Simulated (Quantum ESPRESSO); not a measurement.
# Worked example: self-consistent single point of TiBi2O6 (I4mm, 9 atoms in the cell) in Quantum ESPRESSO

Method of the run: PBEsol, PseudoDojo standard norm-conserving (PBESOL) pseudopotentials (plane waves; Quantum ESPRESSO).

The input file:

```fortran
&CONTROL
  calculation = 'scf'
  prefix = 'ti(bio3)2'
  outdir = './tmp'
  pseudo_dir = './'
  tprnfor = .true.
  tstress = .true.
/
&SYSTEM
  ibrav = 0
  nat = 9
  ntyp = 3
  ecutwfc = 85
  occupations = 'smearing'
  smearing = 'cold'
  degauss = 0.0147
/
&ELECTRONS
  conv_thr = 1.0d-10
/
ATOMIC_SPECIES
Ti    47.8670  Ti.upf
Bi   208.9804  Bi.upf
O     15.9990  O.upf
ATOMIC_POSITIONS {angstrom}
Ti    0.0000000000    0.0000000000    7.7661841000
Bi    2.6846450000    0.0000000000    4.8042677850
Bi    0.0000000000    2.6846450000    4.8042677850
O     0.0000000000    0.0000000000    0.7075034600
O     0.0000000000    0.0000000000    5.9757175150
O     1.3917736609   -1.3917736609    3.5843402450
O     1.3917736609    1.3917736609    3.5843402450
O    -1.3917736609    1.3917736609    3.5843402450
O     1.2928713391    1.2928713391   -1.2829097550
K_POINTS {automatic}
5 5 5  0 0 0
CELL_PARAMETERS {bohr}
  -5.0732437919     5.0732437919     9.1977694801
   5.0732437919    -5.0732437919     9.1977694801
   5.0732437919     5.0732437919    -9.1977694801
```

Output, abridged:

```
     Message from routine setup:
     using ibrav=0 with symmetry is DISCOURAGED, use correct ibrav instead
     G-vector sticks info
     --------------------
     sticks:   dense  smooth     PW     G-vecs:    dense   smooth      PW
     Sum        3571    3571    999               100241   100241   14757

     bravais-lattice index     =            0
     lattice parameter (alat)  =      11.6651  a.u.
     unit-cell volume          =     946.9215 (a.u.)^3
     number of atoms/cell      =            9
     number of atomic types    =            3
     number of electrons       =        78.00
     number of Kohn-Sham states=           47
     kinetic-energy cutoff     =      85.0000  Ry
     charge density cutoff     =     340.0000  Ry
     scf convergence threshold =      1.0E-10
     mixing beta               =       0.7000
     number of iterations used =            8  plain     mixing
     Exchange-correlation= PBESOL
                           (   1   4  10   8   0   0   0)

     crystal axes: (cart. coord. in units of alat)
               a(1) = (  -0.434908   0.434908   0.788486 )
               a(2) = (   0.434908  -0.434908   0.788486 )
               a(3) = (   0.434908   0.434908  -0.788486 )

     reciprocal axes: (cart. coord. in units 2 pi/alat)
               b(1) = (  0.000000  1.149669  0.634127 )
               b(2) = (  1.149669  0.000000  0.634127 )
               b(3) = (  1.149669  1.149669  0.000000 )

     ./Ti.upf
     Pseudo is Norm-conserving + core correction, Zval = 12.0
     Using radial grid of 1586 points,  6 beta functions with:

     ./Bi.upf
     Pseudo is Norm-conserving + core correction, Zval = 15.0
     Using radial grid of 1474 points,  8 beta functions with:

     ./O.upf
     Pseudo is Norm-conserving + core correction, Zval =  6.0
     Using radial grid of  936 points,  5 beta functions with:

     atomic species   valence    mass     pseudopotential
     Ti               12.00    47.86700     Ti( 1.00)
     Bi               15.00   208.98040     Bi( 1.00)
     O                 6.00    15.99900     O ( 1.00)

      8 Sym. Ops. (no inversion) found

   Cartesian axes

     site n.     atom                  positions (alat units)
         1        Ti     tau(   1) = (   0.0000000   0.0000000   1.2581084  )
         2        Bi     tau(   2) = (   0.4349079   0.0000000   0.7782831  )
         3        Bi     tau(   3) = (   0.0000000   0.4349079   0.7782831  )
         4        O      tau(   4) = (   0.0000000   0.0000000   0.1146143  )
         5        O      tau(   5) = (   0.0000000   0.0000000   0.9680559  )
         6        O      tau(   6) = (   0.2254649  -0.2254649   0.5806569  )
         7        O      tau(   7) = (   0.2254649   0.2254649   0.5806569  )
         8        O      tau(   8) = (  -0.2254649   0.2254649   0.5806569  )
         9        O      tau(   9) = (   0.2094429   0.2094429  -0.2078292  )

     number of k points=    18  Marzari-Vanderbilt smearing, width (Ry)=  0.0147
                       cart. coord. in units 2pi/alat
        k(    1) = (   0.0000000   0.0000000   0.0000000), wk =   0.0160000
        k(    2) = (   0.2299338   0.2299338   0.0000000), wk =   0.0640000
        k(    3) = (   0.4598675   0.4598675   0.0000000), wk =   0.0640000
   [... 15 lines left out ...]

     Dense  grid:   100241 G-vectors     FFT dimensions: (  72,  72,  72)

     Initial potential from superposition of free atoms

     starting charge      77.9970, renormalised to      78.0000

     Self-consistent Calculation

     iteration #  1     ecut=    85.00 Ry     beta= 0.70
     Davidson diagonalization with overlap
     ethr =  1.00E-02,  avg # of iterations =  2.0

     total energy              =    -641.47002185 Ry
     estimated scf accuracy    <       2.99021698 Ry

     iteration #  2     ecut=    85.00 Ry     beta= 0.70
     Davidson diagonalization with overlap
     ethr =  3.83E-03,  avg # of iterations =  4.3

     total energy              =    -638.80323525 Ry
     estimated scf accuracy    <      24.80431004 Ry

     iteration #  3     ecut=    85.00 Ry     beta= 0.70
     Davidson diagonalization with overlap
     ethr =  3.83E-03,  avg # of iterations =  5.4

     total energy              =    -642.83445822 Ry
     estimated scf accuracy    <       2.73429238 Ry

   [... 11 blocks of this kind left out ...]

     iteration # 15     ecut=    85.00 Ry     beta= 0.70
     Davidson diagonalization with overlap
     ethr =  3.43E-12,  avg # of iterations =  3.7

     total energy              =    -643.06795039 Ry
     estimated scf accuracy    <          7.0E-10 Ry

     iteration # 16     ecut=    85.00 Ry     beta= 0.70
     Davidson diagonalization with overlap
     ethr =  9.03E-13,  avg # of iterations =  3.1

     End of self-consistent calculation

          k = 0.0000 0.0000 0.0000 ( 12487 PWs)   bands (ev):

   -49.0622 -25.5490 -25.5490 -25.5193 -15.4045 -15.3749 -15.3749 -15.2768
   -15.2536 -15.2536 -15.2290 -15.2115 -15.1592 -15.1478 -11.4843  -9.7231
    -9.7231  -9.2364  -9.1395  -8.9742  -3.4791  -1.5989   2.4644   2.4644
     2.8171   2.8171   2.9549   3.2693   3.9311   4.1042   4.8353   4.8931
     4.8931   5.6151   5.6151   6.0438   6.1515   6.1515   6.1713   6.3850
     9.8739   9.9420  10.9834  10.9834  12.3376  12.5066  12.5066

          k = 0.2299 0.2299 0.0000 ( 12507 PWs)   bands (ev):

   -49.0622 -25.5492 -25.5492 -25.5193 -15.3901 -15.3763 -15.3492 -15.2880
   -15.2580 -15.2526 -15.2370 -15.1972 -15.1879 -15.1553 -11.2408  -9.9049
    -9.8231  -9.3640  -9.1167  -8.9675  -3.0798  -1.8976   2.0128   2.5537
     2.7232   2.8443   3.1992   3.8843   4.2214   4.4306   4.7803   4.8956
     5.1397   5.3652   5.3922   5.6108   5.8288   6.0431   6.1442   6.5160
     9.9638  10.7786  10.9009  10.9570  11.6237  12.1675  12.1764

   [... 16 blocks of this kind left out ...]

     the Fermi energy is     6.3471 ev

!    total energy              =    -643.06795039 Ry
     estimated scf accuracy    <          4.1E-11 Ry
     smearing contrib. (-TS)   =       0.00284034 Ry
     internal energy E=F+TS    =    -643.07079073 Ry

     The total energy is F=E-TS. E is the sum of the following terms:
     one-electron contribution =    -267.86757382 Ry
     hartree contribution      =     176.44801467 Ry
     xc contribution           =    -151.05568083 Ry
     ewald contribution        =    -400.59555075 Ry

     convergence has been achieved in  16 iterations

     Forces acting on atoms (cartesian axes, Ry/au):

     atom    1 type  1   force =     0.00000000    0.00000000    0.03666254
     atom    2 type  2   force =     0.00000000    0.00000000   -0.01623111
     atom    3 type  2   force =    -0.00000000    0.00000000   -0.01623111
     atom    4 type  3   force =     0.00000000    0.00000000   -0.02870436
     atom    5 type  3   force =     0.00000000    0.00000000    0.00772188
     atom    6 type  3   force =     0.00468325   -0.00468325    0.00419554
     atom    7 type  3   force =     0.00468325    0.00468325    0.00419554
     atom    8 type  3   force =    -0.00468325    0.00468325    0.00419554
     atom    9 type  3   force =    -0.00468325   -0.00468325    0.00419554

     Total force =     0.054777     Total SCF correction =     0.000013

          total   stress  (Ry/bohr**3)                   (kbar)     P=      -68.54
  -0.00050636   0.00000000  -0.00000000          -74.49        0.00       -0.00
  -0.00000000  -0.00050636  -0.00000000           -0.00      -74.49       -0.00
  -0.00000000  -0.00000000  -0.00038501           -0.00       -0.00      -56.64

   JOB DONE.
```

The run converged in 16 iterations.

The starting cell comes from a database of computed structures (which also holds hypothetical and non-ambient phases and stackings), without a prior relaxation at this level. Spin polarisation is off, so a magnetic state, if there is one, cannot be reached. With a pressure of about -7 GPa the cell is away from its equilibrium volume at this level.

Cost on one core of a shared machine: roughly 6 min.
